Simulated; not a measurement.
Consider PtTe2 (space group P-3m1, No. 164; a = 4.0526 Å, c = 5.0970 Å; layered; relaxed with 0.1 eV smearing). Axes: x lies along a and z along c of the hexagonal cell.

Structures relaxed with PBE-D3(BJ), no spin-orbit coupling.

Base:

Simulated powder pattern, Cu Kα1, λ = 1.54056 Å (kinematic, ideal powder, no thermal factors, no anomalous dispersion; the 8 strongest lines at most, above 2 %, up to 2θ = 90°):

```csv
2θ (°),I/Imax (%),hkl
17.38,21,(001)
30.91,100,(011)
43.87,44,(102)
44.68,40,(110)
55.32,19,(201)
64.41,14,(022)
73.74,17,(121)
81.78,15,(212)
```

After one change:

Simulated powder pattern, Cu Kα1, λ = 1.54056 Å (kinematic, ideal powder, no thermal factors, no anomalous dispersion; the 8 strongest lines at most, above 2 %, up to 2θ = 90°):

```csv
2θ (°),I/Imax (%)
17.18,21
31.01,100
43.67,45
45.16,39
55.79,19
64.63,14
74.49,16
82.32,15
```

Question: Which of these changes matches the shifts?
A) biaxial strain −3.53 %, plane normal [001], relaxed out of plane
B) biaxial strain −1.00 %, plane normal [001], relaxed out of plane
C) isotropic strain −2.12 %
D) biaxial strain −0.17 %, plane normal [001], relaxed out of plane

Answer: B, biaxial strain −1.00 %, plane normal [001], relaxed out of plane. Its volume per atom is 23.97 Å³ against 24.17 Å³, and its space group is P-3m1 (No. 164).

Stability against distortions was not tested. All final runs are without spin polarisation.
